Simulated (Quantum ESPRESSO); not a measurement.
## Input and output of a self-consistent single point for LaAlO3 (R-3c, 10 atoms in the cell) (Quantum ESPRESSO)

Method: revPBE, GBRV 1.5 ultrasoft (PBE) pseudopotentials (plane waves; Quantum ESPRESSO).

Input as run:

```fortran
&CONTROL
    calculation = 'scf'
    prefix = 'LaAlO3'
    outdir = './work'
    pseudo_dir = './'
    tprnfor = .true.
    tstress = .true.
/
&SYSTEM
    ibrav = 5
    A = 5.289370500
    cosAB = 0.49777655420
    nat = 10
    ntyp = 3
    ecutwfc = 40
    ecutrho = 200
    occupations = 'fixed'
    nbnd = 38
    input_dft = 'revpbe'
/
&ELECTRONS
    conv_thr = 1.0e-11
/
ATOMIC_SPECIES
La   138.9055  la_pbe_v1.uspp.F.UPF
Al    26.9815  al_pbe_v1.uspp.F.UPF
O     15.9990  o_pbe_v1.2.uspp.F.UPF
ATOMIC_POSITIONS {crystal}
La    0.250000000    0.250000000    0.250000000
La    0.750000000    0.750000000    0.750000000
Al    0.000000000    0.000000000    0.000000000
Al    0.500000000    0.500000000    0.500000000
O     0.781730000    0.250000000    0.718270000
O     0.218270000    0.750000000    0.281730000
O     0.718270000    0.781730000    0.250000000
O     0.281730000    0.218270000    0.750000000
O     0.250000000    0.718270000    0.781730000
O     0.750000000    0.281730000    0.218270000
K_POINTS {automatic}
4 4 4  0 0 0
```

Log, with long lists cut:

```
     G-vector sticks info
     --------------------
     sticks:   dense  smooth     PW     G-vecs:    dense   smooth      PW
     Sum        1381    1103    313                33853    24195    3839

     bravais-lattice index     =            5
     lattice parameter (alat)  =       9.9955  a.u.
     unit-cell volume          =     708.4957 (a.u.)^3
     number of atoms/cell      =           10
     number of atomic types    =            3
     number of electrons       =        64.00
     number of Kohn-Sham states=           38
     kinetic-energy cutoff     =      40.0000  Ry
     charge density cutoff     =     200.0000  Ry
     scf convergence threshold =      1.0E-11
     mixing beta               =       0.7000
     number of iterations used =            8  plain     mixing
     Exchange-correlation= REVPBE
                           (   1   4   4   4   0   0   0)

     crystal axes: (cart. coord. in units of alat)
               a(1) = (   0.501110  -0.289316   0.815588 )
               a(2) = (   0.000000   0.578633   0.815588 )
               a(3) = (  -0.501110  -0.289316   0.815588 )

     reciprocal axes: (cart. coord. in units 2 pi/alat)
               b(1) = (  0.997784 -0.576071  0.408703 )
               b(2) = (  0.000000  1.152142  0.408703 )
               b(3) = ( -0.997784 -0.576071  0.408703 )

     ./la_pbe_v1.uspp.F.UPF
     Pseudo is Ultrasoft + core correction, Zval = 11.0
     Using radial grid of  995 points,  8 beta functions with:
     Q(r) pseudized with  8 coefficients,  rinner =    1.700   1.700   1.700
                                                       1.700   1.700   1.700
                                                       1.700

     ./al_pbe_v1.uspp.F.UPF
     Pseudo is Ultrasoft + core correction, Zval =  3.0
     Using radial grid of  893 points,  3 beta functions with:
     Q(r) pseudized with  8 coefficients,  rinner =    0.900   0.900   0.900
                                                       0.900   0.900

     ./o_pbe_v1.2.uspp.F.UPF
     Pseudo is Ultrasoft + core correction, Zval =  6.0
     Using radial grid of  737 points,  5 beta functions with:
     Q(r) pseudized with  8 coefficients,  rinner =    0.900   0.900   0.900
                                                       0.900   0.900

     atomic species   valence    mass     pseudopotential
     La               11.00   138.90550     La( 1.00)
     Al                3.00    26.98150     Al( 1.00)
     O                 6.00    15.99900     O ( 1.00)

     12 Sym. Ops., with inversion, found ( 6 have fractional translation)

   Cartesian axes

     site n.     atom                  positions (alat units)
         1        La     tau(   1) = (   0.0000000  -0.0000000   0.6116913  )
         2        La     tau(   2) = (   0.0000000  -0.0000000   1.8350738  )
         3        Al     tau(   3) = (   0.0000000   0.0000000   0.0000000  )
         4        Al     tau(   4) = (   0.0000000  -0.0000000   1.2233825  )
         5        O      tau(   5) = (   0.0318005  -0.2893163   1.4272796  )
         6        O      tau(   6) = (  -0.0318005   0.2893163   1.0194854  )
         7        O      tau(   7) = (   0.2346550   0.1721982   1.4272796  )
         8        O      tau(   8) = (  -0.2346550  -0.1721982   1.0194854  )
         9        O      tau(   9) = (  -0.2664555   0.1171181   1.4272796  )
        10        O      tau(  10) = (   0.2664555  -0.1171181   1.0194854  )

     number of k points=    13
                       cart. coord. in units 2pi/alat
        k(    1) = (   0.0000000   0.0000000   0.0000000), wk =   0.0312500
        k(    2) = (  -0.2494460  -0.1440177   0.1021757), wk =   0.1875000
        k(    3) = (   0.4988920   0.2880354  -0.2043515), wk =   0.0937500
   [... 10 lines left out ...]

     Dense  grid:    33853 G-vectors     FFT dimensions: (  48,  48,  48)

     Smooth grid:    24195 G-vectors     FFT dimensions: (  48,  48,  48)

     Initial potential from superposition of free atoms

     starting charge      63.9309, renormalised to      64.0000

     negative rho (up, down):  1.388E-01 0.000E+00

     Self-consistent Calculation

     iteration #  1     ecut=    40.00 Ry     beta= 0.70
     Davidson diagonalization with overlap
     ethr =  1.00E-02,  avg # of iterations =  2.0

     negative rho (up, down):  1.383E-01 0.000E+00

     total energy              =    -412.84155420 Ry
     estimated scf accuracy    <       2.46948489 Ry

     iteration #  2     ecut=    40.00 Ry     beta= 0.70
     Davidson diagonalization with overlap
     ethr =  3.86E-03,  avg # of iterations =  5.3

     negative rho (up, down):  4.213E-02 0.000E+00

     total energy              =    -412.47056050 Ry
     estimated scf accuracy    <       6.35794187 Ry

     iteration #  3     ecut=    40.00 Ry     beta= 0.70
     Davidson diagonalization with overlap
     ethr =  3.86E-03,  avg # of iterations =  4.1

     negative rho (up, down):  6.272E-02 0.000E+00

     total energy              =    -414.04540919 Ry
     estimated scf accuracy    <       0.12944941 Ry

   [... 11 blocks of this kind left out ...]

     iteration # 15     ecut=    40.00 Ry     beta= 0.70
     Davidson diagonalization with overlap
     ethr =  1.53E-13,  avg # of iterations =  1.3

     negative rho (up, down):  1.013E-01 0.000E+00

     total energy              =    -414.05139354 Ry
     estimated scf accuracy    <          4.2E-11 Ry

     iteration # 16     ecut=    40.00 Ry     beta= 0.70
     Davidson diagonalization with overlap
     ethr =  1.00E-13,  avg # of iterations =  3.5

     negative rho (up, down):  1.013E-01 0.000E+00

     End of self-consistent calculation

          k = 0.0000 0.0000 0.0000 (  3023 PWs)   bands (ev):

   -18.0567 -17.7614  -6.0202  -4.7943  -4.7943  -4.6946  -4.1429  -4.1429
    -2.2827  -2.0419  -2.0419  -1.6001  -1.5447  -1.5447   4.5483   7.7413
     7.7413   7.7919   9.9170   9.9235   9.9235  10.5971  10.6918  10.6918
    10.6922  10.6922  11.8846  11.9195  11.9195  12.0534  12.0534  12.1005
    16.1945  16.1945  17.1822  17.1822  17.1945  17.3335

          k =-0.2494-0.1440 0.1022 (  3001 PWs)   bands (ev):

   -18.0077 -17.7987  -6.1347  -5.4052  -4.7867  -4.7452  -4.2999  -4.2717
    -1.9909  -1.9048  -1.4014  -1.3602  -1.3517  -1.1226   5.0778   7.0216
     8.0410   8.0878   9.1758   9.7294   9.7524   9.8774  10.0360  10.2939
    10.4215  10.8626  10.8956  11.6797  11.6826  11.7555  11.9977  11.9983
    16.6600  16.6796  17.1376  17.1417  17.2077  17.2663

   [... 11 blocks of this kind left out ...]

     highest occupied, lowest unoccupied level (ev):    12.1262   16.1945

!    total energy              =    -414.05139354 Ry
     estimated scf accuracy    <          4.8E-12 Ry

     The total energy is the sum of the following terms:
     one-electron contribution =      -5.67526813 Ry
     hartree contribution      =      53.70881497 Ry
     xc contribution           =    -152.81500087 Ry
     ewald contribution        =    -309.26993951 Ry

     convergence has been achieved in  16 iterations

     negative rho (up, down):  1.013E-01 0.000E+00

     Forces acting on atoms (cartesian axes, Ry/au):

     atom    1 type  1   force =     0.00000000    0.00000000    0.00000000
     atom    2 type  1   force =     0.00000000   -0.00000000   -0.00000000
     atom    3 type  2   force =     0.00000000    0.00000000    0.00000000
     atom    4 type  2   force =    -0.00000000   -0.00000000   -0.00000000
     atom    5 type  3   force =    -0.00065469    0.00000000    0.00000000
     atom    6 type  3   force =     0.00065469    0.00000000    0.00000000
     atom    7 type  3   force =     0.00032735   -0.00056698   -0.00000000
     atom    8 type  3   force =    -0.00032735    0.00056698    0.00000000
     atom    9 type  3   force =     0.00032735    0.00056698    0.00000000
     atom   10 type  3   force =    -0.00032735   -0.00056698   -0.00000000

     Total force =     0.001604     Total SCF correction =     0.000000

     negative rho (up, down):  1.013E-01 0.000E+00
          total   stress  (Ry/bohr**3)                   (kbar)     P=      163.30
   0.00111835   0.00000000   0.00000000          164.51        0.00        0.00
  -0.00000000   0.00111835   0.00000000           -0.00      164.51        0.00
  -0.00000000   0.00000000   0.00109364           -0.00        0.00      160.88

   JOB DONE.
```

The run converged in 16 iterations.

The starting cell comes from a database of computed structures (which also holds hypothetical and non-ambient phases and stackings), without a prior relaxation at this level. Its lattice was rescaled by a random factor within 2.5 % of one. With a pressure of about 16 GPa the cell is away from its equilibrium volume at this level.

Cost on one core of a shared machine: roughly 60 s.
